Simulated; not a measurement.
We consider antifluorite Li2Te, described by PBE0-D3(BJ) (plane waves, PAW).

Numerical settings: plane-wave cutoff 460 eV, 8×8×8 k mesh, Fermi–Dirac smearing 0.01 eV, scalar-relativistic PAW data made under PBE.

Energies at three volumes about the minimum:

```json
[
 {"V (Å³/atom)": "20.564", "E − E_lowest (meV/atom)": "0.56"},
 {"V (Å³/atom)": "20.896", "E − E_lowest (meV/atom)": "0.00"},
 {"V (Å³/atom)": "21.419", "E − E_lowest (meV/atom)": "1.23"}
]
```

Question: Fit a parabola by hand: where is the minimum, what lattice constant follows, and what is the bulk modulus?

Answer: Slopes: (0.00 − 0.56)/(20.896 − 20.564) = -1.687 and (1.23 − 0.00)/(21.419 − 20.896) = 2.352 meV/Å³. Curvature E″ = 2 × (2.352 − (-1.687))/(21.419 − 20.564) = 9.448 meV/Å⁶. From the middle of the first interval, the slope vanishes at V0 = 20.7300 − (-1.687)/9.448 = 20.909 Å³/atom. B = V0 E″ = 20.909 × 9.448 meV/Å³ × 0.1602 GPa per meV/Å³ = 31.7 GPa. With 12 atoms in the cube, a = (12 × 20.909)^(1/3) = 6.307 Å. The full Birch–Murnaghan fit to all volumes gives V0 = 20.903 Å³/atom and B0 = 32.2 GPa.

Measured, for comparison: lattice constant a 6.517 Å (temperature not stated, no zero-point or thermal correction; as tabulated in Syrotyuk et al. (2015), arXiv:1510.06546).
